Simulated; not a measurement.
Unnamed-code run on a (111) slab of Rh (cut from a parent of space group no. 225; 5 atoms in the cell): self-consistent single point.

Method: PBE (plane waves, PAW; the unnamed code).

```
CELL_PARAMETERS angstrom
      2.70044     0.00000     0.00000
      1.35022     2.33865     0.00000
      0.00000     0.00000    22.81960
ATOMIC_POSITIONS crystal
  Rh 0.33333 0.33333 0.30675
  Rh 0.66667 0.66667 0.40338
  Rh 0.00000 0.00000 0.50000
  Rh 0.33333 0.33333 0.59662
  Rh 0.66667 0.66667 0.69325
```

Reference input (self-consistent single point, DFT, PBE, plane waves, default PAW files): basis.ecutwfc = 420 eV; kpoints.mp_grid.grid = 13 13 1; hamiltonian.xc = pbe; hamiltonian.pseudopotentials = {kind: paw} (the program's default PAW files); scf.occupations.method = fermi_dirac; scf.occupations.width = 0.1 eV. This run's input differs from it in these lines:

Unnamed-code input:
```diff
@@ -13,3 +13,3 @@
 basis:
-  ecutwfc: 420.0 eV
+  ecutwfc: 210.0 eV
 kpoints:
```

Output (repeated stretches shortened):

```
SCF iter   1: F=—  HF=-31977.152232 eV  |F-HF|=—  |Δ(HF+E_count)|=         —  Δρ=1.04e-1  dr2=7.97e0  ethr=1.77e-3  ⟨swp⟩=7.5  Hψ=4607  notcnv=0  defer=5
all-band conjugate gradients solve this SCF's bands
preconditioner: auto → LDOS
SCF iter   2: F=—  HF=-31977.157105 eV  |F-HF|=—  |Δ(HF+E_count)|=   4.87e-3  Δρ=8.34e-2  dr2=9.27e0  ethr=1.77e-3  ⟨swp⟩=3.0  Hψ=2873  notcnv=0  defer=6
   [... lines left out ...]
SCF iter   6: F=—  HF=-31974.372590 eV  |F-HF|=—  |Δ(HF+E_count)|=   3.30e-4  Δρ=2.12e-4  dr2=2.04e-4  ethr=1.56e-6  ⟨swp⟩=2.7  Hψ=1938  notcnv=0  defer=9
SCF iter   7: F=—  HF=-31974.372594 eV  |F-HF|=—  |Δ(HF+E_count)|=   4.01e-6  Δρ=8.48e-5  dr2=2.29e-5  ethr=2.40e-7  ⟨swp⟩=2.4  Hψ=1577  notcnv=0  defer=9
SCF iter   8: F=—  HF=-31974.372522 eV  |F-HF|=—  |Δ(HF+E_count)|=   7.20e-5  Δρ=3.03e-5  dr2=4.22e-6  ethr=2.70e-8  ⟨swp⟩=2.7  Hψ=2111  notcnv=0  defer=9
SCF iter   9: F=-31974.372524 eV  HF=-31974.372524 eV  |F-HF|=2.67e-8  |Δ(HF+E_count)|=   1.61e-6  Δρ=7.55e-6  dr2=8.11e-8  ethr=1.18e-10  ⟨swp⟩=9.6  Hψ=5555  notcnv=0
SCF 1 converged in 9 iterations: F = -31974.372524 eV  dr2 = 8.11e-8
Free energy (F): -31974.372524 eV
Internal energy: -31974.073943 eV  (E = F + TS)
E sigma→0 (E₀):  -31974.223234 eV
Entropy (-TS):   -0.298580 eV (-59.716 meV/atom)
Fermi energy:    7.813127 eV
--- Forces (eV/Å), atoms counted from 1 ---
  atom   1  Rh     0.00000000    -0.00000000    -0.20406347
  atom   2  Rh    -0.00000000     0.00000000     0.03369578
  atom   3  Rh    -0.00000000    -0.00000000     0.00000000
  atom   4  Rh     0.00000000    -0.00000000    -0.03369578
  atom   5  Rh    -0.00000000     0.00000000     0.20406347
--- Stress (GPa, compression-positive) ---
        0.029207      -0.000000       0.000000
       -0.000000       0.029207       0.000000
        0.000000       0.000000       2.233761
  P = ⅓ Tr σ = 0.7641 GPa (7.641 kbar)
  The stress holds the Pulay correction. Without it, at fixed plane waves, as pw.x and ABINIT print it: P = -213.4434 GPa
```

The run converged in 9 iterations. Against the reference run the free energy rises by 7.72 eV/atom and the largest force goes from 0.246 eV/Å (on the second layer) to 0.204 eV/Å (on the surface layer). The likeness of the two sizes misleads: the forces on all atoms but the middle one reverse their direction, with that on atom 1 going from 0.219 to -0.204 eV/Å along z. At this low cutoff the forces are not usable.

The starting cell has typed, rounded lattice constants, without a prior relaxation at this level. The slab is cut from that crystal, and its faces are unrelaxed. Its lattice was rescaled by up to half a per cent. Spin polarisation is off. The cutoff lies below the one recommended for these files.
